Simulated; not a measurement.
Start of a relaxation of (Ge,Sn) alloy cell SnGe7 (diamond start), prepared with a machine-learned potential:

```yaml
crystal:
  lattice:
    - [11.74773, -0.00019, -0.00067]
    - [-0.00019, 11.74523, 0.00020]
    - [-0.00067, 0.00020, 11.74748]
  atoms:
    - { symbol: Ge, position: [0.49718, 0.00226, 0.00155] }
    - { symbol: Ge, position: [0.74562, 0.24635, 0.00016] }
    - { symbol: Ge, position: [0.74199, 0.01252, 0.25255] }
    - { symbol: Ge, position: [0.00121, 0.99871, 0.98434] }
    - { symbol: Ge, position: [0.26411, 0.25305, 0.98908] }
    - { symbol: Ge, position: [0.50120, 0.50188, 0.99685] }
    - { symbol: Ge, position: [0.73405, 0.74473, 0.99395] }
    - { symbol: Ge, position: [0.26151, 0.99229, 0.25769] }
    - { symbol: Ge, position: [0.50070, 0.24576, 0.25088] }
    - { symbol: Ge, position: [0.74308, 0.49805, 0.24870] }
    - { symbol: Ge, position: [0.49476, 0.00290, 0.50299] }
    - { symbol: Ge, position: [0.73821, 0.24222, 0.49414] }
    - { symbol: Ge, position: [0.73645, 0.01147, 0.76024] }
    - { symbol: Sn, position: [0.00022, 0.49415, 0.00135] }
    - { symbol: Ge, position: [0.25694, 0.75656, 0.99673] }
    - { symbol: Ge, position: [0.99002, 0.25497, 0.25903] }
    - { symbol: Sn, position: [0.25314, 0.49691, 0.25049] }
    - { symbol: Ge, position: [0.49831, 0.74982, 0.24526] }
    - { symbol: Ge, position: [0.01252, 0.01169, 0.49073] }
    - { symbol: Ge, position: [0.25402, 0.24633, 0.50287] }
    - { symbol: Ge, position: [0.48830, 0.48543, 0.49034] }
    - { symbol: Sn, position: [0.74981, 0.75099, 0.48319] }
    - { symbol: Ge, position: [0.25261, 0.00173, 0.74975] }
    - { symbol: Ge, position: [0.49921, 0.25036, 0.74944] }
    - { symbol: Ge, position: [0.74694, 0.49320, 0.76738] }
    - { symbol: Ge, position: [0.01000, 0.75091, 0.25771] }
    - { symbol: Ge, position: [0.01048, 0.50628, 0.49881] }
    - { symbol: Ge, position: [0.25242, 0.75268, 0.50451] }
    - { symbol: Ge, position: [0.00912, 0.23888, 0.75453] }
    - { symbol: Ge, position: [0.25618, 0.50183, 0.74686] }
    - { symbol: Ge, position: [0.48532, 0.76193, 0.76138] }
    - { symbol: Ge, position: [0.01376, 0.74224, 0.75744] }
    - { symbol: Ge, position: [0.61998, 0.12688, 0.12247] }
    - { symbol: Ge, position: [0.86139, 0.36697, 0.13115] }
    - { symbol: Ge, position: [0.87186, 0.12476, 0.37780] }
    - { symbol: Sn, position: [0.12896, 0.12800, 0.12665] }
    - { symbol: Ge, position: [0.38867, 0.36840, 0.11823] }
    - { symbol: Ge, position: [0.62053, 0.62215, 0.12574] }
    - { symbol: Sn, position: [0.87065, 0.87319, 0.12489] }
    - { symbol: Ge, position: [0.37667, 0.12640, 0.37697] }
    - { symbol: Ge, position: [0.62258, 0.37196, 0.37046] }
    - { symbol: Ge, position: [0.88637, 0.61022, 0.36040] }
    - { symbol: Ge, position: [0.61807, 0.12546, 0.62526] }
    - { symbol: Sn, position: [0.87579, 0.37132, 0.62358] }
    - { symbol: Ge, position: [0.87124, 0.12975, 0.87503] }
    - { symbol: Ge, position: [0.13073, 0.63983, 0.12055] }
    - { symbol: Ge, position: [0.37804, 0.87509, 0.12350] }
    - { symbol: Ge, position: [0.12278, 0.36541, 0.38477] }
    - { symbol: Ge, position: [0.38104, 0.63512, 0.38180] }
    - { symbol: Ge, position: [0.60792, 0.88883, 0.36329] }
    - { symbol: Ge, position: [0.13242, 0.12403, 0.62522] }
    - { symbol: Ge, position: [0.37272, 0.37088, 0.62721] }
    - { symbol: Sn, position: [0.61031, 0.61854, 0.63191] }
    - { symbol: Sn, position: [0.88382, 0.88635, 0.63470] }
    - { symbol: Ge, position: [0.38092, 0.12183, 0.87006] }
    - { symbol: Ge, position: [0.61796, 0.36772, 0.88178] }
    - { symbol: Ge, position: [0.87070, 0.63345, 0.87332] }
    - { symbol: Ge, position: [0.13239, 0.87516, 0.37960] }
    - { symbol: Ge, position: [0.13279, 0.62530, 0.62547] }
    - { symbol: Ge, position: [0.37257, 0.87940, 0.62512] }
    - { symbol: Ge, position: [0.13661, 0.37059, 0.86468] }
    - { symbol: Ge, position: [0.37212, 0.62341, 0.87819] }
    - { symbol: Ge, position: [0.61795, 0.87972, 0.87774] }
    - { symbol: Ge, position: [0.13408, 0.87480, 0.87154] }
```

Computed with PBE (plane waves to 420 eV, PAW). Scalar-relativistic, without spin–orbit coupling. Its k-point mesh 2×2×2 shifted by 0.5, 0.5, 0.5, Fermi–Dirac width 0.01 eV.

Held fixed: nothing of the cell; free forces relaxed under 0.03 eV/Å.

### Question
What does it relax into, and how much energy is released?

### Answer
The energy falls by 0.670 eV, and the end has space group P1.

```yaml
crystal:
  lattice:
    - [11.74794, -0.00570, -0.00010]
    - [-0.00570, 11.74845, -0.00163]
    - [-0.00010, -0.00163, 11.75178]
  atoms:
    - { symbol: Ge, position: [0.49876, 0.00124, 0.00221] }
    - { symbol: Ge, position: [0.74835, 0.24776, 0.00213] }
    - { symbol: Ge, position: [0.74295, 0.00816, 0.25243] }
    - { symbol: Ge, position: [0.99958, 0.99840, 0.98798] }
    - { symbol: Ge, position: [0.26010, 0.25257, 0.99220] }
    - { symbol: Ge, position: [0.50090, 0.49978, 0.99940] }
    - { symbol: Ge, position: [0.74060, 0.74632, 0.99467] }
    - { symbol: Ge, position: [0.25677, 0.99416, 0.25512] }
    - { symbol: Ge, position: [0.49972, 0.24823, 0.24736] }
    - { symbol: Ge, position: [0.74777, 0.49787, 0.24865] }
    - { symbol: Ge, position: [0.49689, 0.00119, 0.50185] }
    - { symbol: Ge, position: [0.74214, 0.24508, 0.49641] }
    - { symbol: Ge, position: [0.74243, 0.00805, 0.75667] }
    - { symbol: Sn, position: [0.99983, 0.49860, 0.00111] }
    - { symbol: Ge, position: [0.25219, 0.75438, 0.99972] }
    - { symbol: Ge, position: [0.99079, 0.25280, 0.25785] }
    - { symbol: Sn, position: [0.25244, 0.49896, 0.24940] }
    - { symbol: Ge, position: [0.49987, 0.75144, 0.24755] }
    - { symbol: Ge, position: [0.00838, 0.00829, 0.49422] }
    - { symbol: Ge, position: [0.24967, 0.24794, 0.50181] }
    - { symbol: Ge, position: [0.49344, 0.49165, 0.49548] }
    - { symbol: Sn, position: [0.75080, 0.74976, 0.48624] }
    - { symbol: Ge, position: [0.25094, 0.99998, 0.74855] }
    - { symbol: Ge, position: [0.50006, 0.25094, 0.74869] }
    - { symbol: Ge, position: [0.74839, 0.49739, 0.76229] }
    - { symbol: Ge, position: [0.00818, 0.74897, 0.25395] }
    - { symbol: Ge, position: [0.00660, 0.50373, 0.49754] }
    - { symbol: Ge, position: [0.25275, 0.75179, 0.50441] }
    - { symbol: Ge, position: [0.00759, 0.24228, 0.75299] }
    - { symbol: Ge, position: [0.25314, 0.49968, 0.74694] }
    - { symbol: Ge, position: [0.49051, 0.75761, 0.75706] }
    - { symbol: Ge, position: [0.00737, 0.74420, 0.75500] }
    - { symbol: Ge, position: [0.62294, 0.12610, 0.12420] }
    - { symbol: Ge, position: [0.86676, 0.36919, 0.13072] }
    - { symbol: Ge, position: [0.87107, 0.12514, 0.37676] }
    - { symbol: Sn, position: [0.12608, 0.12669, 0.12474] }
    - { symbol: Ge, position: [0.38268, 0.37048, 0.11809] }
    - { symbol: Ge, position: [0.62302, 0.62338, 0.12475] }
    - { symbol: Sn, position: [0.87191, 0.87419, 0.12531] }
    - { symbol: Ge, position: [0.37552, 0.12561, 0.37658] }
    - { symbol: Ge, position: [0.62169, 0.37297, 0.37192] }
    - { symbol: Ge, position: [0.88476, 0.61654, 0.36451] }
    - { symbol: Ge, position: [0.62088, 0.12526, 0.62509] }
    - { symbol: Sn, position: [0.87567, 0.37349, 0.62624] }
    - { symbol: Ge, position: [0.87369, 0.12735, 0.87558] }
    - { symbol: Ge, position: [0.12868, 0.63671, 0.12376] }
    - { symbol: Ge, position: [0.37661, 0.87449, 0.12466] }
    - { symbol: Ge, position: [0.12125, 0.36953, 0.38108] }
    - { symbol: Ge, position: [0.38026, 0.63064, 0.38014] }
    - { symbol: Ge, position: [0.61580, 0.88413, 0.36741] }
    - { symbol: Ge, position: [0.12956, 0.12389, 0.62468] }
    - { symbol: Ge, position: [0.37334, 0.37247, 0.62320] }
    - { symbol: Sn, position: [0.61596, 0.61953, 0.63134] }
    - { symbol: Sn, position: [0.88229, 0.88326, 0.63058] }
    - { symbol: Ge, position: [0.37799, 0.12331, 0.87191] }
    - { symbol: Ge, position: [0.62431, 0.37250, 0.87915] }
    - { symbol: Ge, position: [0.86975, 0.62889, 0.87302] }
    - { symbol: Ge, position: [0.12984, 0.87436, 0.37845] }
    - { symbol: Ge, position: [0.12913, 0.62471, 0.62513] }
    - { symbol: Ge, position: [0.37331, 0.87777, 0.62656] }
    - { symbol: Ge, position: [0.13389, 0.37046, 0.86879] }
    - { symbol: Ge, position: [0.37260, 0.62559, 0.87753] }
    - { symbol: Ge, position: [0.61952, 0.87829, 0.87751] }
    - { symbol: Ge, position: [0.12934, 0.87386, 0.87271] }
```
